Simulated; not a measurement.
Sn under a change: Sn → C

Start from Sn (space group I4_1/amd, No. 141; a = 5.888 Å, c = 3.185 Å).

The change: C takes the place of Sn on all its sites; the structure is relaxed again.

Computed with Kohn–Sham DFT with the r2SCAN functional, run with PAW and 500 eV plane waves, spin-orbit coupling left out, earlier PAW set. Settings: 16×16×16 k-points, 0.05 eV Fermi–Dirac smearing, for the changed cell.

```csv
quantity,base,changed,shift
volume per atom,27.60 Å³,5.64 Å³,-21.96 Å³
density,7.14 g/cm³,3.54 g/cm³,-3.607 g/cm³
shortest interatomic distance,3.050 Å,1.542 Å,-1.508 Å
band gap,zero,4.36 eV,–
gap character,–,"indirect, Γ → Γ–X (71 % along)",–
electron mass,–,"1.6 mₑ along k, 0.28 mₑ across (off the special points)",–
"hole mass (degenerate bands, along [100])",–,"0.28, 0.28, 0.47 mₑ (at Γ)",–
```

Final structure:

```
C
1.0
    0.00000     1.78014     1.78014
    1.78014     0.00000     1.78014
    1.78014     1.78014     0.00000
C
2
Direct
  0.50000   0.50000   0.50000
  0.75000   0.75000   0.75000
```

Masses are band curvatures over ±0.01 Å⁻¹ around the edge. Along k means along the line from Γ to the band edge. Stability against distortions was not tested. C (to Fd-3m) changed shape or symmetry markedly on relaxing and may have left the parent's structure type. Labels are those of the standard path for the cell's own space group.
